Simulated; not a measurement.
Input:

```yaml
crystal:
  lattice:
    - [0.00000, 2.23190, 2.23190]
    - [2.23190, 0.00000, 2.23190]
    - [2.23190, 2.23190, 0.00000]
  atoms:
    - { symbol: P, position: [0.75000, 0.75000, 0.75000] }
    - { symbol: B, position: [0.00000, 0.00000, 0.00000] }
```

No spin polarisation.

Method: r2SCAN (plane waves to 500 eV, PAW, no spin-orbit coupling). Γ-centred 12×12×12 mesh, Fermi–Dirac width 0.05 eV.

Q: Predict the band gap, electron mass and width of the top valence band.

A: 
- Band gap = 1.34 eV
- Electron mass (principal values) = 0.22, 0.22, 1.4 mₑ
- Width of the top valence band = 6.04 eV

Effective masses come from finite differences of ±0.01 Å⁻¹. No symmetry-breaking start was tried, so stability is untested.

The program is an electronic-structure code.
